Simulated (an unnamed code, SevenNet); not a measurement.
For Cs2O (R-3m, No. 166), the machine-learned potential SevenNet-l3i5 (trained on PBE and PBE+U data) gives:

- equilibrium lattice constant a = 4.271 Å
- c axis length = 20.620 Å

### Question
What does HSE06 (PAW; the unnamed code) give for the same quantities?

### Answer

- lattice constant a: 4.218 Å (drops by 1.2 %)
- lattice parameter c: 21.882 Å (grows by 6.1 %)

Changes are worked out from the printed values.

Unless a cell is named, each level is at its own relaxed cell (SevenNet-l3i5 36.20, HSE06 37.45 Å³/atom).

The unnamed code's density-functional and Hartree–Fock values are scalar-relativistic unless marked +SOC, with PAW data made under PBE.
